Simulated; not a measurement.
Take MgSe in the rock salt structure (space group Fm-3m, No. 225; a = 5.449 Å) as the base.

Structures relaxed with PBEsol, without spin-orbit coupling, earlier PAW set.

Base:

Simulated powder pattern, Cu Kα1, λ = 1.54056 Å (kinematic, ideal powder, no thermal factors, no anomalous dispersion; the 8 strongest lines at most, above 2 %, up to 2θ = 90°):

```tsv
2θ (°)	I/Imax (%)	hkl
28.34	51	(111)
32.84	100	(200)
47.13	71	(220)
55.91	23	(311)
58.63	24	(222)
68.86	11	(400)
78.42	31	(420)
87.65	23	(422)
```

The change: full substitution Se → S; the structure is relaxed again.

After the change:

Simulated powder pattern, Cu Kα1, λ = 1.54056 Å (kinematic, ideal powder, no thermal factors, no anomalous dispersion; the 8 strongest lines at most, above 2 %, up to 2θ = 90°):

| 2θ (°) | d (Å) | I/Imax (%) | hkl |
|---|---|---|---|
| 29.84 | 2.992 | 3.7 | (111) |
| 34.59 | 2.591 | 100 | (200) |
| 49.73 | 1.832 | 66 | (220) |
| 61.99 | 1.496 | 22 | (222) |
| 72.97 | 1.295 | 9.8 | (400) |
| 83.33 | 1.159 | 27 | (420) |

The indices refer to each structure's own conventional cell; one index is shown for lines that coincide.

No phonon test of stability was made.
